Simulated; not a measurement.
```xyz
12
Lattice="4.0540 0.0000 0.0000 0.0000 5.7322 0.0000 0.0000 0.0000 12.4394" Properties=species:S:1:pos:R:3 pbc="T T T"
Zn     0.0000     0.0264     0.0501
Se     2.0270     1.4412    -0.0067
Zn     2.0270     2.8841     2.0192
Se     0.0000     4.3083     2.0451
Zn     0.0000     0.0188     4.0583
Se     2.0270     1.4521     4.0583
Zn     2.0270     2.8841     6.0975
Se     0.0000     4.3083     6.0716
Zn     0.0000     0.0264     8.0666
Se     2.0270     1.4412     8.1234
Zn     2.0270     2.6879    10.2781
Te     0.0000     4.3158    10.2781
```

Calculation: PBE (plane waves to 420 eV, PAW). No spin–orbit coupling; with elements this heavy it can move edges by tenths of an eV. Its k-point mesh 6×4×2, Fermi–Dirac width 0.01 eV.

Q: This cell holds two materials in layers. Name them, and give its gap.

A: A (110) superlattice of 5 layers of ZnSe and 1 of ZnTe (both in the zinc blende type), in-plane lattice that of ZnSe; the cell holds Zn6Se5Te1.
The PBE gap of the superlattice over the mesh and listed points off it is 0.76 eV.
